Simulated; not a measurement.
The starting structures come from a database of crystals and need not be the phases stable at ambient conditions.

 Where the default PAW files enter, the runs use the earlier of the program's two default sets.

Consider the following.

```
CELL_PARAMETERS angstrom
      3.88603     0.00000     0.00000
     -1.94302     3.36540     0.00000
      1.94301     1.12180     6.43081
ATOMIC_POSITIONS crystal
  Ga 0.12926 0.56463 0.30611
  Ga 0.87074 0.43537 0.69389
  P  0.88523 0.94261 0.17216
  P  0.11477 0.05739 0.82784
```

Space group of this cell: R-3m. The cell is taken as given; by r2SCAN its mean pressure is -2.3 GPa.

Level of theory: r2SCAN (plane waves, PAW).

The current runs along the normal of the first two printed vectors; no spin-orbit coupling. Scaled by the factor s: all lengths (ions clamped). Meshes 10×10×10 and 12×12 across the current in all rows.

```csv
s,mean pressure (GPa),slowest mid-gap decay constant κ (1/Å)
0.98,2.6,?
1.00,-2.3,0.095
1.02,-6.0,0.087
```

**Question.** Take the slope of the slowest mid-gap decay constant κ against ln s from the two given rows, extrapolate to s = 0.98, and say what the run there gives.

**Answer.** Slope = (0.087 − 0.095) / ln 1.02 = -0.404 1/Å. The line gives 0.095 + (-0.404) × ln 0.98 = 0.103 1/Å. The run gives 0.102 1/Å, which agrees with the line to within the rounding of the given κ.
